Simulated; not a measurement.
## How the volume per atom of P₃N₅ (α phase, C2/c, No. 15; cell relaxed with each method) moves with the method

No measured value is used here.

```csv
level (code),value (Å³/atom)
LDA,…
PBE,12.64
PBE-D4,12.33
r²SCAN,12.32
r²SCAN+rVV10,12.25
```

Some entries are withheld; supply them.


- LDA, value (Å³/atom): 12.18

LDA, PBE, PBE-D4, r²SCAN, r²SCAN+rVV10: the relaxation could not lower the start's symmetry, so the cell can be a saddle point above a distorted one. The program's density-functional and Hartree–Fock values are scalar-relativistic unless marked +SOC, with PAW data made under PBE.
